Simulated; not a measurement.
For CaMoO4 (I4₁/a, No. 88), PBEsol (PAW) gives:

```
Quantity                    Result
------------------  --------------
lattice constant a         5.205 Å
c axis length             11.308 Å
formation enthalpy  -2.591 eV/atom
```

Question: What does r²SCAN-D4 (plane waves, PAW) give for the same quantities?

Answer: 
- lattice constant a: 5.209 Å (increases by 0.1 %)
- lattice parameter c: 11.332 Å (rises by 0.2 %)
- formation enthalpy: -2.788 eV/atom (moves by -0.197 eV/atom)

Changes are worked out from the printed values.

Unless a cell is named, each level is at its own relaxed cell (PBEsol 12.76, r²SCAN-D4 12.81 Å³/atom). In the r²SCAN-D4 structure an interatomic distance lies near a switch of the dispersion term, which can move the relaxed cell.

The program's density-functional and Hartree–Fock values are scalar-relativistic unless marked +SOC, with PAW data made under PBE.

The program is a code for electronic structure.
